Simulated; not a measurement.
A structure of (BaTiO3)4/(KNbO3)4 cubic perovskite (001) superlattice on BaTiO3 (BaTiO3 and KNbO3 held in this type, which need not be the stable form; untilted, as the cell's symmetry holds it, where a distortion can lie lower) off equilibrium:

```
CELL_PARAMETERS angstrom
      4.01929     0.00000     0.00000
      0.00000     4.01929     0.00000
      0.00000     0.00000    32.28962
ATOMIC_POSITIONS crystal
  Ba 0.00000 0.00000 0.00000
  O  0.50000 0.50000 0.00000
  Ti 0.50000 0.50000 0.06224
  O  0.50000 0.00000 0.06224
  O  0.00000 0.50000 0.06224
  Ba 0.00000 0.00000 0.12448
  O  0.50000 0.50000 0.12448
  Ti 0.50000 0.50000 0.18671
  O  0.50000 0.00000 0.18671
  O  0.00000 0.50000 0.18671
  Ba 0.00000 0.00000 0.24895
  O  0.50000 0.50000 0.24895
  Ti 0.50000 0.50000 0.31119
  O  0.50000 0.00000 0.31119
  O  0.00000 0.50000 0.31119
  Ba 0.00000 0.00000 0.37343
  O  0.50000 0.50000 0.37343
  Ti 0.50000 0.50000 0.43567
  O  0.50000 0.00000 0.43567
  O  0.00000 0.50000 0.43567
  K  0.00000 0.00000 0.49817
  O  0.50000 0.50000 0.49817
  Nb 0.50000 0.50000 0.56093
  O  0.50000 0.00000 0.56093
  O  0.00000 0.50000 0.56093
  K  0.00000 0.00000 0.62369
  O  0.50000 0.50000 0.62369
  Nb 0.50000 0.50000 0.68645
  O  0.50000 0.00000 0.68645
  O  0.00000 0.50000 0.68645
  K  0.00000 0.00000 0.74921
  O  0.50000 0.50000 0.74921
  Nb 0.50000 0.50000 0.81198
  O  0.50000 0.00000 0.81198
  O  0.00000 0.50000 0.81198
  K  0.00000 0.00000 0.87474
  O  0.50000 0.50000 0.87474
  Nb 0.50000 0.50000 0.93750
  O  0.50000 0.00000 0.93750
  O  0.00000 0.50000 0.93750
```

Calculation: PBE (plane waves to 420 eV, PAW). Scalar-relativistic, without spin–orbit coupling; the runs are not spin-polarised. Its k-point mesh 9×9×1, Fermi–Dirac width 0.05 eV.

Problem. What forces act on the atoms (eV/Å, in the order given), and what is the pressure?

Solution. 
```csv
atom,Fx,Fy,Fz
Ba1,0.000,0.000,0.596
O2,0.000,0.000,-0.387
Ti3,0.000,0.000,1.596
O4,0.000,0.000,-0.463
O5,0.000,0.000,-0.463
Ba6,0.000,0.000,0.466
O7,0.000,0.000,-0.934
Ti8,0.000,0.000,1.147
O9,0.000,0.000,-0.340
O10,0.000,0.000,-0.340
Ba11,0.000,0.000,0.438
O12,0.000,0.000,-0.903
Ti13,0.000,0.000,1.135
O14,0.000,0.000,-0.344
O15,0.000,0.000,-0.344
Ba16,0.000,0.000,0.569
O17,0.000,0.000,-0.868
Ti18,0.000,0.000,1.416
O19,0.000,0.000,-0.462
O20,0.000,0.000,-0.462
K21,0.000,0.000,-0.194
O22,0.000,0.000,0.720
Nb23,0.000,0.000,-1.838
O24,0.000,0.000,0.301
O25,0.000,0.000,0.301
K26,0.000,0.000,-0.173
O27,0.000,0.000,1.150
Nb28,0.000,0.000,-1.464
O29,0.000,0.000,0.264
O30,0.000,0.000,0.264
K31,0.000,0.000,-0.182
O32,0.000,0.000,1.115
Nb33,0.000,0.000,-1.552
O34,0.000,0.000,0.294
O35,0.000,0.000,0.294
K36,0.000,0.000,-0.319
O37,0.000,0.000,1.168
Nb38,0.000,0.000,-2.203
O39,0.000,0.000,0.501
O40,0.000,0.000,0.501
```

Pressure: 0.16 GPa.
